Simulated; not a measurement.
## Element substitutions in CdSe

The reference is CdSe in the zinc blende structure (space group F-43m, No. 216; a = 6.196 Å).

Each row replaces one element on all its sites; cell and atoms are relaxed.

Calculations: PBE (plane waves to 420 eV, PAW, no spin-orbit coupling), earlier PAW set.

| change | density | band gap | shortest interatomic distance |
|---|---|---|---|
| base | 5.34 g/cm³ | 0.49 eV | 2.683 Å |
| Cd → Zn | 5.09 g/cm³ | ___ | 2.482 Å |
| Se → Pb | ___ | zero | 2.943 Å |
| Se → Br | 3.95 g/cm³ | zero | 2.973 Å |

Problem. What belongs in the blanks?

Solution. 
- Cd → Zn, band gap: 1.15 eV
- Se → Pb, density: 6.76 g/cm³

No phonon test of stability was made. As relaxed here, CdPb and CdBr are hypothetical phases, not in the database extracts checked. The final runs are not spin-polarised. An odd electron count without spin: CdBr.

The program is a code for electronic structure.
